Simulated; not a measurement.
## Effect of uniaxial strain ε_zz = +2.50 % on Ba

The parent structure is Ba in the bcc (W type) structure (space group Im-3m, No. 229; a = 5.024 Å; relaxed with 0.1 eV smearing). Axes: x, y, z lie along the cube axes.

One thing is altered: the cell is stretched by 2.50 % along z with no lateral relaxation; the atoms relax in the strained cell.

Computed with PBE, PAW, 420 eV (spin-orbit coupling left out). Settings: 19×19×19 k-points, 0.1 eV Fermi–Dirac smearing.

* **Volume per atom**: 64.99 Å³ (base 63.41 Å³)
* **Space group**: I4/mmm (No. 139) (base Im-3m (No. 229))
* **Shortest interatomic distance**: 4.388 Å (base 4.351 Å)
* **Energy relative to the base (free energy F)**: +1.3 meV/atom
* **Pressure (mean of the normal stresses, compression positive)**: -0.2 GPa (base 0.0 GPa)
* **Band gap**: zero (base zero)
* **Stress (xx, yy, zz, yz, xz, xy; compression positive)**: (-0.2, -0.2, -0.3, 0.0, 0.0, 0.0) GPa

Final structure:

```
CELL_PARAMETERS angstrom
     -2.51206     2.51206     2.57487
      2.51206    -2.51206     2.57487
      2.51206     2.51206    -2.57487
ATOMIC_POSITIONS crystal
  Ba 0.00000 0.00000 0.00000
```

Cost of the whole job for the changed cell (relaxation, final SCF and bands): around 19 core-seconds (rough).

No phonon test of stability was made.
